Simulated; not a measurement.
Sn on the 1x1 (0001) surface of hcp Re, one in a 2x2 cell, energies for each (26.7 Å²). Energies are against an atom of beta tin, without zero-point or thermal terms; each row is named by its start.

Calculation: PBE (plane waves to 420 eV, PAW).

Slab: 17 atoms, 6.5 Å thick at the start under the adsorbate (thin: gaps and levels are the slab's own); k 6x6x1, smearing 0.1 eV, dipole-corrected; 8 atoms held, the rest relaxed; each run with such symmetry as its start has; spin where the adsorbate may keep a moment, no spin-orbit, no U, no dispersion correction.

A negative adsorption energy means that the adsorbate is more stable on the surface than in its reference. Starts that drift may end in the same place. Heights count from the host atoms within 0.3 Å of the top one.

```csv
starting site,E_ads (eV),height (Å),nearest host atom (Å),bonded to,Δ work function (eV),lateral drift (Å),moment (μB)
top Re,-0.18,2.59,Re 2.60,Re,-0.75,0.0,0.0
hollow Re-Re-Re,-0.84,2.30,Re 2.81,3 Re,-0.54,0.0,–
hollow Re-Re-Re over Re at depth 2.1 Å,-0.68,2.30,Re 2.84,3 Re,-0.48,0.0,–
bridge Re-Re (span 2.8 Å),-0.84,2.30,Re 2.81,3 Re,-0.54,0.8,–
```
